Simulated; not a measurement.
HgBr (I4/mmm, No. 139): properties by level of theory

```tsv
level (code)	lattice constant a (Å)	c axis length (Å)
PBE	___	11.313
PBE-D4	4.651	11.282
r²SCAN-D4	4.666	11.264
```

Some entries are withheld; supply them.


- PBE, lattice constant a (Å): 4.958

The program's density-functional and Hartree–Fock values are scalar-relativistic unless marked +SOC, with PAW data made under PBE.

Computed values are for the static lattice.
